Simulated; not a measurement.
Consider a (001) superlattice of 4 unit cells of PbZrO3 and 4 of LaScO3 (both in the cubic perovskite type), in-plane lattice that of PbZrO3; the first cation plane of LaScO3 is replaced by that of PbZrO3, so both interfaces are alike; the cell holds Pb5O24Zr4Sc4La3 (PbZrO3 and LaScO3 held in this type, which need not be the stable form; untilted and non-polar, as the cell's symmetry holds it, where a distortion can lie lower).

All values below come from PBE (plane waves to 420 eV, PAW). No spin–orbit coupling; with elements this heavy it can move edges by tenths of an eV. Its k-point mesh 9×9×1, Fermi–Dirac width 0.05 eV.

Task: Predict its period and gap.

Result: 
```
Item                                                                                                                                                                                     Value
-------------------------------------------------------------------------  -------------------------------------------------------------------------------------------------------------------
period                                                                                                                                                                                 33.09 Å
in-plane lattice vector                                                                                                                                                                4.186 Å
strain of bulk LaScO3 held on this lattice, in plane and along the normal                                                                                                +2.84 %, then -1.24 %
PBE gap of the superlattice by band count                                                                                            none: one hole per cell (Pb²⁺ for La³⁺) makes it metallic
band offsets                                                               not given, since the middle of a layer isn't like its bulk (the averaged potential bends, or planes rumple or pair)
```
